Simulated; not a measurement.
Related cells compared by their band gap.

Cell A: KC2 (I4/mmm), 6 atoms in the cell; this is a structure built by hand that this text hasn't matched to a measured one, k-point mesh 8×8×8 on the run's own vectors.
```
KC2
1.0
    5.61628     0.00000     0.00000
    0.00000     5.61628     0.00000
   -2.80814    -2.80814     5.60617
C K
4 2
Direct
  0.82673   0.82673   0.65346
  0.93864   0.93864   0.87728
  0.06136   0.06136   0.12272
  0.17327   0.17327   0.34654
  0.75000   0.25000   0.50000
  0.25000   0.75000   0.50000
```

Cell B: KC3 (I4/mmm), 8 atoms in the cell; this is a structure built by hand that this text hasn't matched to a measured one, k-point mesh 8×8×8 on the run's own vectors.
```
CELL_PARAMETERS angstrom
      5.74024     0.00000     0.00000
      0.00000     5.74024     0.00000
     -2.87012    -2.87012     7.83885
ATOMIC_POSITIONS crystal
  C  0.79386 0.79386 0.58772
  C  0.87408 0.87408 0.74815
  C  0.96058 0.96058 0.92117
  C  0.03942 0.03942 0.07883
  C  0.12592 0.12592 0.25185
  C  0.20614 0.20614 0.41228
  K  0.75000 0.25000 0.50000
  K  0.25000 0.75000 0.50000
```

Computed with an electronic-structure code (plane waves, PAW), the program's default PAW set, cutoff 420 eV, 500 eV for r2SCAN. The structures are at rest with PBE; other levels are single points on them. HSE06 runs on coarser k-point meshes, which give the PBE gaps of the finer ones within 0.03 eV. Neutral cells; Fermi-Dirac smearing of at most 0.05 eV in the solids, energies taken to zero width. The lattices are those relaxed with PBE, so at other levels the solids can be strained, which adds to the spread. Cells are local rest points, mostly with their start's symmetry. A dispersion term ran beside these levels; it doesn't touch the electrons. Gaps are highest filled to lowest empty Kohn-Sham level on the run's k-point mesh, states of defects and surfaces included; edges off the mesh make the true gap smaller, and under 0.08 eV counts as none.

What does r2SCAN give for the band gap of each cell (eV)?


```csv
system,r2SCAN
A,3.89 (indirect)
B,3.08 (indirect)
```

With r2SCAN the value of A exceeds that of B by 0.81 eV.

And at the other levels?


```tsv
system	PBE	HSE06
A	3.56 (indirect)	4.60
B	2.83 (indirect)	3.76
```

With PBE the value of A exceeds that of B by 0.73 eV. With HSE06 the value of A exceeds that of B by 0.84 eV.

The program is an electronic-structure code.
